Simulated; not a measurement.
Start of a relaxation of Bi2Se3 on Bi2Se3 (facing Se atop Se, which symmetry holds and which is mostly a maximum against sliding):

```xyz
10
Lattice="4.1256 0.0000 0.0000 -2.0628 3.5728 0.0000 0.0000 0.0000 35.9000" Properties=species:S:1:pos:R:3 pbc="T T T"
Se     0.0000     2.3819     9.0000
Bi     2.0628     1.1909    10.7000
Se     0.0000     0.0000    12.7000
Bi     0.0000     2.3819    14.7000
Se     2.0628     1.1909    16.4000
Se     2.0628     1.1909    19.5000
Bi     0.0000     0.0000    21.2000
Se     0.0000     2.3819    23.2000
Bi     2.0628     1.1909    25.2000
Se     0.0000     0.0000    26.9000
```

All values below come from PBE+D3(BJ) (plane waves to 420 eV, PAW). Scalar-relativistic, without spin–orbit coupling. Its k-point mesh 9×9×1, Fermi–Dirac width 0.01 eV. A dipole correction is on.

Held fixed: the whole cell; free forces relaxed under 0.012 eV/Å.

Q: What does it relax into, and how much energy is released?

A: The energy falls by 0.262 eV, and the end has space group P-3m1, which the start had and the run cannot lower; the largest move of an atom within the cell is 0.201 Å (Se6).

```xyz
10
Lattice="4.1256 0.0000 0.0000 -2.0628 3.5728 0.0000 0.0000 0.0000 35.9000" Properties=species:S:1:pos:R:3 pbc="T T T"
Se     0.0000     2.3819     9.1658
Bi     2.0628     1.1909    10.7449
Se     0.0000     0.0000    12.6827
Bi     0.0000     2.3819    14.6162
Se     2.0628     1.1909    16.1988
Se     2.0628     1.1909    19.7012
Bi     0.0000     0.0000    21.2837
Se     0.0000     2.3819    23.2174
Bi     2.0628     1.1909    25.1550
Se     0.0000     0.0000    26.7343
```
